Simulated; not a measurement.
The structure below was relaxed with PBE, scalar-relativistic without spin-orbit coupling, earlier PAW set.

```
MgSe
1.0
    0.00000     2.99750     2.99750
    2.99750     0.00000     2.99750
    2.99750     2.99750     0.00000
Mg Se
1 1
Cartesian
  0.00000   0.00000   0.00000
  1.49875   1.49875   1.49875
```

Task: Find the space group and the Wyckoff positions.

Result: Space group F-43m (No. 216); a = b = c = 5.9950 Å, α = β = γ = 90.00°

```csv
atom,site,symmetry,x,y,z
Mg,4a,-43m,0.0000,0.0000,0.0000
Se,4d,-43m,0.7500,0.7500,0.7500
```

Task: Describe the coordination.

Result: The crystal has 8 atoms in its conventional cell. Lattice parameters: a = b = c = 5.995 Å, α = β = γ = 90.00°. Mg is surrounded by 4 Se at 2.596 Å (tetrahedral). Se is surrounded by 4 Mg at 2.596 Å (tetrahedral). (Neighbours: up to the widest gap in distance over summed covalent radii, below 1.35, at either atom; cation-cation and far metal-metal contacts left out.)

Stability against distortions was not tested. The cell was made from MgTe by this change: Te → Se; the result is a model cell, its experimental status unchecked. This is not the structure that MgSe has at room temperature and ambient pressure.
